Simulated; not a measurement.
We look at the formation energy of Ir_Mo in Mo (bcc, Im-3m). Reaction: 63 Mo (bcc) + Ir (fcc) → cell A.

Cell A: a supercell of 64 sites of Mo (bcc, Im-3m) with Ir on a Mo site (8 Mo at 2.77 Å); spin state with PBE: run without spin, k-point mesh 4×4×4.
```
CELL_PARAMETERS angstrom
     10.95032     0.00000     0.00000
     -3.65011    10.32406     0.00000
     -3.65011    -5.16203     8.94090
ATOMIC_POSITIONS crystal
  Mo 0.00000 0.00000 0.00000
  Mo 0.00011 0.00011 0.25007
  Mo 0.00000 0.00000 0.50000
  Mo 0.99989 0.99989 0.74993
  Mo 0.00011 0.25007 0.00011
  Mo 0.99993 0.24997 0.24997
  Mo 0.00011 0.25003 0.50000
  Mo 0.00000 0.25000 0.75000
  Mo 0.00000 0.50000 0.00000
  Mo 0.00011 0.50000 0.25003
  Mo 0.00000 0.50000 0.50000
  Mo 0.99989 0.50000 0.74997
  Mo 0.99989 0.74993 0.99989
  Mo 0.00000 0.75000 0.25000
  Mo 0.99989 0.74997 0.50000
  Mo 0.00007 0.75003 0.75003
  Mo 0.25007 0.00011 0.00011
  Mo 0.24997 0.99993 0.24997
  Mo 0.25003 0.00011 0.50000
  Mo 0.25000 0.00000 0.75000
  Mo 0.24997 0.24997 0.99993
  Mo 0.24669 0.24669 0.24669
  Mo 0.25302 0.25302 0.50000
  Mo 0.25003 0.25003 0.74993
  Mo 0.25003 0.50000 0.00011
  Mo 0.25302 0.50000 0.25302
  Mo 0.24669 0.50000 0.50000
  Mo 0.24997 0.50000 0.75003
  Mo 0.25000 0.75000 0.00000
  Mo 0.25003 0.74993 0.25003
  Mo 0.24997 0.75003 0.50000
  Mo 0.25007 0.74997 0.74997
  Mo 0.50000 0.00000 0.00000
  Mo 0.50000 0.00011 0.25003
  Mo 0.50000 0.00000 0.50000
  Mo 0.50000 0.99989 0.74997
  Mo 0.50000 0.25003 0.00011
  Mo 0.50000 0.25302 0.25302
  Mo 0.50000 0.24669 0.50000
  Mo 0.50000 0.24997 0.75003
  Mo 0.50000 0.50000 0.00000
  Mo 0.50000 0.50000 0.24669
  Ir 0.50000 0.50000 0.50000
  Mo 0.50000 0.50000 0.75331
  Mo 0.50000 0.74997 0.99989
  Mo 0.50000 0.75003 0.24997
  Mo 0.50000 0.75331 0.50000
  Mo 0.50000 0.74698 0.74698
  Mo 0.74993 0.99989 0.99989
  Mo 0.75000 0.00000 0.25000
  Mo 0.74997 0.99989 0.50000
  Mo 0.75003 0.00007 0.75003
  Mo 0.75000 0.25000 0.00000
  Mo 0.74993 0.25003 0.25003
  Mo 0.75003 0.24997 0.50000
  Mo 0.74997 0.25007 0.74997
  Mo 0.74997 0.50000 0.99989
  Mo 0.75003 0.50000 0.24997
  Mo 0.75331 0.50000 0.50000
  Mo 0.74698 0.50000 0.74698
  Mo 0.75003 0.75003 0.00007
  Mo 0.74997 0.74997 0.25007
  Mo 0.74698 0.74698 0.50000
  Mo 0.75331 0.75331 0.75331
```

Reference: Mo (bcc, Im-3m), 64 atoms in the cell, the relaxed perfect crystal repeated, atoms not moved again; spin state with PBE: run without spin, k-point mesh 4×4×4 on the run's own vectors.

Reference: Ir (fcc, Fm-3m), 1 atom in the cell; spin state with PBE: run without spin, k-point mesh 26×26×26 on the run's own vectors. Conventional cell: a = 3.8716 Å, b = 3.8716 Å, c = 3.8716 Å, α = 90.00°, β = 90.00°, γ = 90.00°.

All numbers come from an electronic-structure code, plane waves with PAW, the program's default PAW set, cutoff 500 eV. The structures are at rest with PBE, within the held lattices; other levels are single points on them. Neutral cells; Fermi-Dirac smearing of at most 0.10 eV in the solids, energies taken to zero width. The lattices are those relaxed with PBE, so at other levels the solids can be strained. Larger cells are relaxed from a start prepared with the learned potential CHGNet, on a coarser mesh till forces fall under 0.03 eV/Å, which some starts already meet. A dispersion term (D3(BJ), or D4 for r2SCAN) was computed beside these levels and is taken off wherever the name lacks it. No zero-point or thermal terms. No structure search was made; lower ones may exist. Spin-orbit coupling is left out. No correction for cell size. Mesh and cell size may move defect energies by 0.1 eV or more. Cell A has symmetry Im-3m within 0.02 Å and got no random move, so less symmetric positions, which may lie lower, weren't tried.

Task: What value does r2SCAN give?

Result: 0.32 eV, for 63 Mo (bcc) + Ir (fcc) → cell A.
